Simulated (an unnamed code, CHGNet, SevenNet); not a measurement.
How the lattice parameter c of Sr₂Sb (I4/mmm, No. 139) moves with the method

No measured value is used here.

```
level (code)           value (Å)
---------------------  ---------
CHGNet 0.3.0              17.802
SevenNet-0                18.077
SevenNet-l3i5             17.925
LDA (unnamed code)                   …
PBE (unnamed code)              17.836
PBEsol (unnamed code)           17.620
PBE-D3(BJ) (unnamed code)       17.649
PBE-D4 (unnamed code)           17.720
r²SCAN (unnamed code)           17.810
r²SCAN-D4 (unnamed code)             …
r²SCAN+rVV10 (unnamed code)          …
```

Q: What belongs in the gaps?

A: 
- LDA (unnamed code), value (Å): 17.417
- r²SCAN-D4 (unnamed code), value (Å): 17.766
- r²SCAN+rVV10 (unnamed code), value (Å): 17.743

PBE-D4: a distance lies near a switch of the dispersion term, which can move the cell. The unnamed code's density-functional and Hartree–Fock values are scalar-relativistic unless marked +SOC, with PAW data made under PBE.

Machine-learned potentials (CHGNet 0.3.0, SevenNet-0, SevenNet-l3i5) are trained on DFT data: a solid inside that data is no test of them.
